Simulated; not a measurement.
rock salt MgO, (001) cell, strained to TaN (held in plane at the lattice of TaN): strain +3.90 and +3.90 % in plane, -2.34 % along the normal after relaxing.

```yaml
crystal:
  lattice:
    - [3.12506, 0.00000, 0.00000]
    - [0.00000, 3.12506, 0.00000]
    - [0.00000, 0.00000, 4.15387]
  atoms:
    - { symbol: Mg, position: [0.00000, 0.00000, 0.00000] }
    - { symbol: O, position: [0.50000, 0.50000, 0.00000] }
    - { symbol: Mg, position: [0.50000, 0.50000, 0.50000] }
    - { symbol: O, position: [0.00000, 0.00000, 0.50000] }
```

Methods: PBE (plane waves to 420 eV, PAW); HSE06 (plane waves to 420 eV, PAW). Geometries and values that name no level are of the first. No spin–orbit coupling; PBE gaps are too small against experiment. Its k-point mesh 10×10×8, Fermi–Dirac width 0.01 eV. HSE06 ran on meshes of its own (6×6×5); its edges and gaps are taken over the mesh and over extra points off it, mostly where PBE has its edges.

All levels ran on one geometry.

```tsv
level	mesh	gap (eV)	valence edge over the mean potential (eV)	conduction edge (eV)
PBE	10×10×8	3.92	4.45	8.38
HSE06	6×6×5	[?]	[?]	[?]
```

Problem. Complete the blanks.

Solution. 
- HSE06, gap (eV): 5.57
- HSE06, valence edge over the mean potential (eV): 3.25
- HSE06, conduction edge (eV): 8.82
